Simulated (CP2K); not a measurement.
CP2K run on CdSiP₂ (I-42d, 8 atoms in the cell): self-consistent single point.

Method of the run: PBE, GPW, DZVP-MOLOPT-SR-GTH basis, GTH-PBE potentials (GTH_POTENTIALS) in CP2K 2026.2.

```yaml
crystal:
  lattice:
    - [6.67651, 0.00000, 0.00000]
    - [2.13747, 6.32511, 0.00000]
    - [-4.40699, -3.16255, 3.89262]
  atoms:
    - { symbol: Cd, position: [0.75000, 0.25000, 0.50000] }
    - { symbol: Cd, position: [0.00000, 0.00000, 0.00000] }
    - { symbol: Si, position: [0.25000, 0.75000, 0.50000] }
    - { symbol: Si, position: [0.50000, 0.50000, 0.00000] }
    - { symbol: P, position: [0.13240, 0.12500, 0.50740] }
    - { symbol: P, position: [0.61760, 0.62500, 0.49260] }
    - { symbol: P, position: [0.37500, 0.86760, 0.99260] }
    - { symbol: P, position: [0.87500, 0.38240, 0.00740] }
```

Reference input (self-consistent single point, DFT PBE, GPW, DZVP-MOLOPT-SR-GTH basis, GTH-PBE potentials (GTH_POTENTIALS)): CUTOFF = 500 Ry; REL_CUTOFF = 60 Ry; SMEAR/METHOD = GAUSSIAN; SIGMA = 0.136 eV; KPOINTS/SCHEME = MONKHORST-PACK 5 5 5; XC_FUNCTIONAL = PBE; Cd/BASIS_SET = DZVP-MOLOPT-SR-GTH; Cd/POTENTIAL = GTH-PBE-q12; Si/BASIS_SET = DZVP-MOLOPT-SR-GTH; Si/POTENTIAL = GTH-PBE-q4; P/BASIS_SET = DZVP-MOLOPT-SR-GTH; P/POTENTIAL = GTH-PBE-q5. This run's input differs from it in these lines:

```diff
@@ -40,3 +40,3 @@
     &KPOINTS
-      SCHEME MONKHORST-PACK 5 5 5
+      SCHEME MONKHORST-PACK 7 7 7
     &END KPOINTS
```

Output (repeated stretches shortened):

```
 SCF WAVEFUNCTION OPTIMIZATION

  Step     Update method      Time    Convergence         Total energy    Change
     1 NoMix/Diag. 0.20E+00      -     1.45290713      -126.8551030916 -1.27E+02
     2 Broy./Diag. 0.20E+00      -     0.02752615      -126.9485072855 -9.34E-02
     3 Broy./Diag. 0.20E+00      -     0.14199891      -126.3213629593  6.27E-01
     4 Broy./Diag. 0.20E+00      -     0.00975842      -126.1309231917  1.90E-01
     5 Broy./Diag. 0.20E+00      -     0.01652032      -126.2849764167 -1.54E-01
     6 Broy./Diag. 0.20E+00      -     0.00320438      -126.3771475590 -9.22E-02
   [... 6 lines left out ...]
    13 Broy./Diag. 0.20E+00      -     0.00002226      -126.3836542239  4.82E-04
    14 Broy./Diag. 0.20E+00      -     0.00000307      -126.3835341742  1.20E-04
    15 Broy./Diag. 0.20E+00      -     0.00000619      -126.3834649582  6.92E-05
    16 Broy./Diag. 0.20E+00      -     0.00000058      -126.3834536088  1.13E-05
  *** SCF run converged in    16 steps ***

  Overlap energy of the core charge distribution:               0.00000000939403
  Self energy of the core charge distribution:               -233.83451576892631
  Core Hamiltonian energy:                                     66.69399795222012
  Hartree energy:                                              63.26658534699327
  Exchange-correlation energy:                                -22.50952114852049
  Smearing free energy correction:                             -0.00000000000007
  Fermi energy:                                                 0.22774666148937

  Total energy:                                              -126.38345360883946
  Total energy (extrapolated to sigma->0):                   -126.38345360883942

                     Mulliken Population Analysis

   [... lines left out ...]

 STRESS| Analytical stress tensor [bar]
 STRESS|                        x                   y                   z
 STRESS|      x        5.68302096635E+04  -5.14699304273E+03   1.34935803274E-01
 STRESS|      y       -5.14699304273E+03   6.03089734436E+04   6.06243333986E-02
 STRESS|      z        1.34935803274E-01   6.06243333986E-02   6.40024672708E+04
 STRESS| 1/3 Trace                                             6.03805501260E+04
```

The run converged in 16 iterations. Against the reference run the free energy hardly moves (within 1 meV/atom), the pressure hardly changes (6.03 to 6.04 GPa), the largest force hardly changes (2.632 to 2.631 eV/Å) and the gap on the mesh goes from 1.229 to 1.215 eV.

The starting cell was generated: these elements placed on a structure prototype, without a prior relaxation; it need not be a known phase or ordering of this composition. Its lattice was rescaled by a random factor within 2.5 % of one. Values carry the incompleteness of an atom-centred basis. With a pressure of about 6 GPa the cell is away from its equilibrium volume at this level. Forces in this geometry exceed 1 eV/Å.

Cost on one core of a shared machine: roughly 90 s.
